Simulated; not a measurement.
Cell and atoms of amorphous In9Ga9Zn9O35: The frame is taken from the quench, at a set temperature of 300 K (mean kinetic temperature of the stretch 304 K), run with the CHGNet potential and a short-range wall. O atoms were pushed apart under 1.9 Å during the dynamics, to hinder bonds among them. The volume is set by the preparation, not predicted. It is a model cell: composition and starting density were chosen by hand, and all elements were melted together. Formal charges leave 2 electrons over. The stretch lasted under a few ps.

```yaml
crystal:
  lattice:
    - [9.21267, 0.00000, 0.00000]
    - [0.00000, 9.21267, 0.00000]
    - [0.00000, 0.00000, 9.21267]
  atoms:
    - { symbol: In, position: [0.79893, 0.79111, 0.10278] }
    - { symbol: In, position: [0.82760, 0.17895, 0.69841] }
    - { symbol: In, position: [0.51426, 0.82741, 0.36887] }
    - { symbol: In, position: [0.36260, 0.13622, 0.27141] }
    - { symbol: In, position: [0.33695, 0.05506, 0.92611] }
    - { symbol: In, position: [0.71163, 0.51612, 0.51650] }
    - { symbol: In, position: [0.48210, 0.20933, 0.60416] }
    - { symbol: In, position: [0.89954, 0.87381, 0.46171] }
    - { symbol: In, position: [0.90908, 0.45701, 0.17186] }
    - { symbol: Ga, position: [0.28651, 0.82193, 0.68255] }
    - { symbol: Ga, position: [0.07666, 0.63830, 0.93992] }
    - { symbol: Ga, position: [0.45244, 0.74877, 0.00739] }
    - { symbol: Ga, position: [0.07980, 0.34685, 0.81354] }
    - { symbol: Ga, position: [0.69387, 0.15887, 0.04125] }
    - { symbol: Ga, position: [0.66793, 0.80616, 0.73489] }
    - { symbol: Ga, position: [0.35317, 0.46206, 0.44253] }
    - { symbol: Ga, position: [0.03454, 0.05656, 0.23356] }
    - { symbol: Ga, position: [0.37654, 0.47360, 0.81641] }
    - { symbol: Zn, position: [0.17872, 0.74539, 0.26077] }
    - { symbol: Zn, position: [0.05915, 0.35192, 0.43567] }
    - { symbol: Zn, position: [0.23104, 0.39952, 0.09677] }
    - { symbol: Zn, position: [0.01278, 0.98279, 0.92661] }
    - { symbol: Zn, position: [0.73115, 0.46656, 0.87866] }
    - { symbol: Zn, position: [0.72175, 0.15986, 0.35212] }
    - { symbol: Zn, position: [0.57184, 0.46387, 0.18793] }
    - { symbol: Zn, position: [0.17080, 0.08345, 0.56254] }
    - { symbol: Zn, position: [0.06399, 0.60487, 0.57994] }
    - { symbol: O, position: [0.69335, 0.29717, 0.54238] }
    - { symbol: O, position: [0.30012, 0.82631, 0.88929] }
    - { symbol: O, position: [0.72459, 0.61278, 0.72387] }
    - { symbol: O, position: [0.48396, 0.80129, 0.61557] }
    - { symbol: O, position: [0.34754, 0.03449, 0.69378] }
    - { symbol: O, position: [0.20838, 0.00890, 0.35936] }
    - { symbol: O, position: [0.70413, 0.25337, 0.86559] }
    - { symbol: O, position: [0.94995, 0.78029, 0.91273] }
    - { symbol: O, position: [0.27089, 0.27471, 0.49742] }
    - { symbol: O, position: [0.53201, 0.57866, 0.38170] }
    - { symbol: O, position: [0.61098, 0.83988, 0.91851] }
    - { symbol: O, position: [0.72342, 0.30633, 0.17913] }
    - { symbol: O, position: [0.95783, 0.44447, 0.94058] }
    - { symbol: O, position: [0.50029, 0.09448, 0.08494] }
    - { symbol: O, position: [0.44747, 0.54686, 0.98780] }
    - { symbol: O, position: [0.85848, 0.03872, 0.08137] }
    - { symbol: O, position: [0.12867, 0.58930, 0.12920] }
    - { symbol: O, position: [0.38690, 0.79101, 0.18474] }
    - { symbol: O, position: [0.18090, 0.55384, 0.77526] }
    - { symbol: O, position: [0.15549, 0.05251, 0.05822] }
    - { symbol: O, position: [0.00309, 0.85663, 0.23806] }
    - { symbol: O, position: [0.38719, 0.36029, 0.24174] }
    - { symbol: O, position: [0.05427, 0.14448, 0.76197] }
    - { symbol: O, position: [0.73425, 0.57252, 0.07898] }
    - { symbol: O, position: [0.78242, 0.95452, 0.65640] }
    - { symbol: O, position: [0.99663, 0.39027, 0.63157] }
    - { symbol: O, position: [0.52604, 0.07706, 0.41752] }
    - { symbol: O, position: [0.91096, 0.54501, 0.39985] }
    - { symbol: O, position: [0.45264, 0.44555, 0.63418] }
    - { symbol: O, position: [0.27612, 0.31467, 0.90366] }
    - { symbol: O, position: [0.22119, 0.59888, 0.42247] }
    - { symbol: O, position: [0.91526, 0.09671, 0.42020] }
    - { symbol: O, position: [0.71777, 0.82130, 0.31388] }
    - { symbol: O, position: [0.06785, 0.28958, 0.22556] }
    - { symbol: O, position: [0.10434, 0.82225, 0.59796] }
```

All values below come from PBE, scalar-relativistic without spin-orbit coupling (plane waves to 420 eV, PAW). Sampling: the zone centre alone; Fermi-Dirac width 0.02 eV; no spin polarisation.

**Question.** What static pressure (without the ions' kinetic part) does the frame have on this sampling and cutoff?

**Answer.** 2.13 GPa

**Question.** Give the forces on the atoms.

**Answer.** 
```csv
atom,Fx,Fy,Fz
In1,0.46,1.32,-0.57
In2,1.28,-0.51,-1.77
In3,-2.00,-0.58,1.98
In4,0.04,0.68,-0.61
In5,0.03,0.87,-0.06
In6,-0.10,1.10,-0.13
In7,-0.49,-0.46,0.06
In8,-0.02,-0.72,-0.02
In9,0.90,-0.45,0.92
Ga10,1.72,0.23,-0.01
Ga11,0.71,-0.81,-0.58
Ga12,-0.04,-0.29,-1.06
Ga13,0.99,-0.43,-0.72
Ga14,-0.17,-0.80,0.54
Ga15,-0.91,-0.02,-0.93
Ga16,1.49,0.04,-0.76
Ga17,0.62,1.64,-0.43
Ga18,-0.69,0.36,-0.20
Zn19,0.95,0.04,0.56
Zn20,-0.02,-0.36,-0.57
Zn21,0.20,-0.12,1.13
Zn22,-0.23,0.10,-0.69
Zn23,0.50,0.92,0.29
Zn24,-0.14,0.44,0.52
Zn25,-0.69,0.54,-0.02
Zn26,-0.21,0.05,0.20
Zn27,0.24,-0.17,-0.35
O28,0.09,-1.68,0.05
O29,-0.59,-0.73,-0.23
O30,0.34,-0.43,-0.39
O31,0.14,-0.57,-0.76
O32,-0.26,1.27,0.34
O33,-0.63,-0.12,0.51
O34,-0.94,0.56,0.01
O35,-0.77,0.90,0.21
O36,-0.02,-0.17,-0.07
O37,0.44,-0.78,-0.21
O38,0.28,0.26,1.93
O39,-0.16,-0.80,1.13
O40,-0.10,0.17,-0.33
O41,0.24,0.09,-0.56
O42,0.35,-0.11,-0.40
O43,-1.24,0.12,-0.38
O44,-0.42,-0.74,-1.19
O45,-0.37,0.59,1.25
O46,0.41,0.82,0.73
O47,0.59,0.37,0.40
O48,-0.89,-1.38,0.74
O49,0.10,0.51,0.19
O50,-0.84,-0.89,0.07
O51,-0.31,0.28,-0.03
O52,-0.12,-0.50,-0.19
O53,-0.70,0.13,-0.01
O54,1.05,-0.44,-0.42
O55,-0.43,-0.05,-0.22
O56,0.32,-0.35,0.75
O57,-0.32,-0.70,-0.30
O58,-1.23,0.80,0.47
O59,0.20,0.58,-0.58
O60,2.05,0.37,0.15
O61,-0.24,-0.06,0.59
O62,-0.45,0.08,0.05
```
(forces in eV/Å)
